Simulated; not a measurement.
**Effect of As → Te on NbAs**

The reference is NbAs (space group I4_1md, No. 109; a = 3.439 Å, c = 11.593 Å).

Now apply this change: every As is replaced by Te; the structure is relaxed again.

The values are results of PBEsol, scalar-relativistic without spin-orbit coupling, not measurements. Settings: 18×18×18 k-points, 0.05 eV Fermi–Dirac smearing, for the changed cell.

```
quantity                                   base           changed        shift
-----------------------------  ----------------  ----------------  -----------
volume per atom                        17.14 Å³          21.02 Å³     +3.88 Å³
density                              8.13 g/cm³        8.71 g/cm³  +0.58 g/cm³
lattice parameter a                     3.439 Å           3.669 Å    +0.2294 Å
c/a ratio                                 3.371             3.405      +0.0348
space group                    I4_1md (No. 109)  I4_1md (No. 109)            –
shortest interatomic distance           2.603 Å           2.787 Å     +0.184 Å
band gap                                   zero              zero            –
```

Whether these cells are dynamically stable was not tested. As relaxed here, NbTe is a hypothetical phase, not in the database extracts checked. All final runs are without spin polarisation. NbTe has a higher density of states at the Fermi level than NbAs (0.81 against 0.12 states/eV per atom); magnetic states were not tried. The zero gap of NbAs agrees with its nature: it is a Weyl semimetal, whose Weyl points appear only with spin-orbit coupling.
